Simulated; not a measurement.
The parent structure is RbH in the rock salt structure (space group Fm-3m, No. 225; a = 5.9256 Å).

The other end (x = 1) is LiH in the rock salt structure (space group Fm-3m, No. 225): 7.88 Å³/atom, gap 2.73 eV.

The values are results of plane-wave PAW DFT at the PBEsol level (unnamed code 420 eV), no spin-orbit coupling, not measurements.

For the base:

```
Item                             Value
-----------------------------  -------
Band gap                       2.69 eV
Shortest interatomic distance  2.963 Å
```

Perturbation: a fraction x = 0.25 of the Rb sites is given to Li, ordered in a cell of 8 atoms (symmetry Cmmm); cell and atoms are relaxed with this symmetry kept, so Li can't move off the centre of its site.

Tabulated Pauling electronegativity and covalent radius: Rb 0.82, 2.20 Å; Li 0.98, 1.28 Å.

Starting cell:

```
CELL_PARAMETERS angstrom
      0.00000    -2.77961    -2.77961
     -5.55921     2.77961    -2.77961
      5.55921     2.77961    -2.77961
ATOMIC_POSITIONS crystal
  Rb 0.00000 0.75000 0.25000
  Rb 0.50000 0.75000 0.75000
  Li 0.50000 0.25000 0.25000
  Rb 0.00000 0.25000 0.75000
  H  0.00000 0.00000 0.00000
  H  0.50000 0.00000 0.50000
  H  0.50000 0.50000 0.00000
  H  0.00000 0.50000 0.50000
```

### Question
Predict the new band gap, shortest interatomic distance and gap character.

### Answer
The band gap falls by 0.46 eV (2.69 eV → 2.23 eV); the shortest interatomic distance drops by 0.930 Å, from 2.963 Å to 2.033 Å; the gap character (in this cell's own zone, which can be folded) is indirect, Z–A₀ (60 % along) → Γ.

Each cell is one ordered arrangement of few atoms, which overstates ordering effects compared with a random alloy. No phonon test of stability was made. k-point labels follow each cell's own Brillouin zone.
